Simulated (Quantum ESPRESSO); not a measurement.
One base run on CdGe3 (P6_3/mmc, 8 atoms in the cell) and variants with one or two settings moved

```yaml
crystal:
  lattice:
    - [6.17484, 0.00000, 0.00000]
    - [-3.08742, 5.34757, 0.00000]
    - [0.00000, 0.00000, 5.01638]
  atoms:
    - { symbol: Cd, position: [0.66667, 0.33333, 0.25000] }
    - { symbol: Cd, position: [0.33333, 0.66667, 0.75000] }
    - { symbol: Ge, position: [0.32672, 0.16336, 0.75000] }
    - { symbol: Ge, position: [0.67328, 0.83664, 0.25000] }
    - { symbol: Ge, position: [0.16336, 0.32672, 0.25000] }
    - { symbol: Ge, position: [0.83664, 0.67328, 0.75000] }
    - { symbol: Ge, position: [0.83664, 0.16336, 0.75000] }
    - { symbol: Ge, position: [0.16336, 0.83664, 0.25000] }
```

Base run A: PBEsol, GBRV 1.5 ultrasoft (PBESOL) pseudopotentials run with Quantum ESPRESSO, self-consistent single point.

Its settings: ecutwfc = 50 Ry; ecutrho = 250 Ry; occupations = smearing; smearing = gauss; degauss = 0.0073499 Ry; potentials = {Cd: cd_pbesol_v1.uspp.F.UPF, Ge: ge_pbesol_v1.4.uspp.F.UPF}; K_POINTS = automatic 4 4 4 0 0 0; conv_thr = 1e-09 Ry; mixing_beta = 0.7.

The starting cell comes from a database of computed structures (which also holds hypothetical and non-ambient phases and stackings), without a prior relaxation at this level. In the base run, with a pressure of about -4 GPa the cell is away from its equilibrium volume at this level.

ΔF is the free energy per atom less that of run A. 

Runs:
- B: K_POINTS: automatic 4 4 4 0 0 0 → automatic 3 3 3 0 0 0
- C: conv_thr: 1e-09 Ry → 7.3e-14 Ry
- D: lattice scaled by 0.985; ecutwfc: 50 Ry → 30 Ry; ecutrho: 250 Ry → 150 Ry
- E: K_POINTS: automatic 4 4 4 0 0 0 → automatic 4 4 4 1 1 1
- F: nbnd: default → 55
- G: mixing_ndim: default → 20
- H: diago_david_ndim: default → 3

```tsv
run	ΔF (meV/atom)	pressure (GPa)	largest force (eV/Å)	k-points
A	0.00	-3.88	0.116	12
B	16.7	-4.52	0.077	6
C	0.00	-3.89	0.115	12
D	167.0	-13.34	0.118	12
E	15.7	-4.09	0.014	12
F	1.12	-3.74	0.157	12
G	0.00	-3.88	0.116	12
H	0.00	-3.89	0.116	12
```

Run E against A: The free energy goes up by 15.7 meV/atom, the pressure goes from -3.88 to -4.09 GPa and the largest force goes from 0.116 to 0.014 eV/Å. Only the offset of the k-mesh differs, so these changes are sampling error: the 4 4 4 mesh is too coarse for converged energies and forces in this metal, and the force in run A is no reliable measure of how far the atoms are from equilibrium.

Run D against A: The free energy goes up by 167 meV/atom, the pressure goes from -3.88 to -13.34 GPa and the largest force moves little (0.116 to 0.118 eV/Å). Compression by itself would raise the pressure. The fall is an artefact of the lower cutoff, at which the plane-wave basis is too small for a converged stress, and doesn't show how the crystal responds to compression.

Run F against A: The free energy goes up by 1.1 meV/atom, the pressure goes from -3.88 to -3.74 GPa and the largest force goes from 0.116 to 0.157 eV/Å. With 55 bands, some partly filled states of the metal are left out, so these shifts are an artefact of too few bands.
